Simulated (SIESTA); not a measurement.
SIESTA run on TiCo (Pm-3m, 2 atoms in the cell): self-consistent single point.

Method of the run: SIESTA with GGA PBE, numerical atomic orbitals DZP, PseudoDojo PBE standard norm-conserving potentials (rewritten from UPF to PSML).

The change in words: lattice scaled by 0.98. Reference geometry:
```
CELL_PARAMETERS angstrom
      2.95505     0.00000     0.00000
      0.00000     2.95505     0.00000
      0.00000     0.00000     2.95505
ATOMIC_POSITIONS crystal
  Ti 0.00000 0.00000 0.00000
  Co 0.50000 0.50000 0.50000
```
Moments meant for the start (each program seeds them in its own way; μB, in the order of the atoms Ti Co): 1.0 3.0.

Reference input (self-consistent single point, DFT, GGA PBE, numerical atomic orbitals DZP, PseudoDojo PBE standard norm-conserving potentials (rewritten from UPF to PSML)): XC.functional = GGA; XC.authors = PBE; potentials = PseudoDojo PBE standard; PAO.BasisSize = DZP; PAO.EnergyShift = 0.01 Ry; MeshCutoff = 350 Ry; kgrid.MonkhorstPack = 8 8 8; OccupationFunction = MP; OccupationMPOrder = 0; ElectronicTemperature = 0.1 eV; Spin = polarized; DM.InitSpin = [1 +1.00, 2 +3.00]. This run's input differs from it in these lines:

```diff
@@ -10,3 +10,3 @@
 %endblock ChemicalSpeciesLabel
-LatticeConstant              2.955054 Ang
+LatticeConstant              2.895953 Ang
 %block LatticeVectors
@@ -19,3 +19,3 @@
      0.000000000    0.000000000    0.000000000  1
-     1.477527000    1.477527000    1.477527000  2
+     1.447976500    1.447976500    1.447976500  2
 %endblock AtomicCoordinatesAndAtomicSpecies
```

The program printed (abridged):

```
        iscf     Eharris(eV)        E_KS(eV)     FreeEng(eV)     dDmax    Ef(eV) dHmax(eV)
   scf:    1    -5681.341461    -5752.190913    -5752.203588  0.922651 -3.579771 33.105719
     spin moment: {S} , |S| = {        0.0        0.0    1.81905 }     1.81905
   scf:    2    -5768.741063    -5775.960193    -5775.965234  0.400851 -4.516699  9.209089
     spin moment: {S} , |S| = {        0.0        0.0    1.04932 }     1.04932
   scf:    3    -5777.926070    -5777.214448    -5777.219731  0.046790 -4.645295  5.939583
     spin moment: {S} , |S| = {        0.0        0.0    1.08412 }     1.08412
   [... lines left out ...]
     spin moment: {S} , |S| = {        0.0        0.0   -0.60617 }    -0.60617
   scf:  148    -5778.943751    -5778.299088    -5778.314722  0.277100 -5.297348  0.069381
     spin moment: {S} , |S| = {        0.0        0.0    0.61408 }     0.61408
   scf:  149    -5778.316424    -5778.283449    -5778.292183  0.082513 -5.361030  0.642962
     spin moment: {S} , |S| = {        0.0        0.0    0.96767 }     0.96767
   scf:  150    -5778.283576    -5778.283513    -5778.292260  0.000057 -5.360927  0.641430
     spin moment: {S} , |S| = {        0.0        0.0    0.96748 }     0.96748
SCF_NOT_CONV: SCF did not converge in maximum number of steps (required).
SCF_NOT_CONV: SCF did not converge in maximum number of steps (required).
Geom step, scf iteration, dDmax, dHmax:    0   150      0.000057     0.047144
Geom step, scf iteration, dDmax, dHmax:    0   150      0.000057     0.047144

ABNORMAL_TERMINATION
ABNORMAL_TERMINATION
Stopping Program from Node:    0
Stopping Program from Node:    0
```

The run ended unconverged at its limit of 150 iterations, with Pulay mixing (weight 0.1, history 6) and a density-matrix tolerance of 1e-5. With the same settings, the reference cell converged in 19 iterations. 

The starting cell comes from a database of computed structures (which also holds hypothetical and non-ambient phases and stackings), without a prior relaxation at this level. Its lattice was rescaled by a random factor within 2.5 % of one. For this run, on top of that: lattice scaled by 0.98. Values carry the incompleteness of an atom-centred basis.

Cost on one core of a shared machine: roughly 5 min.
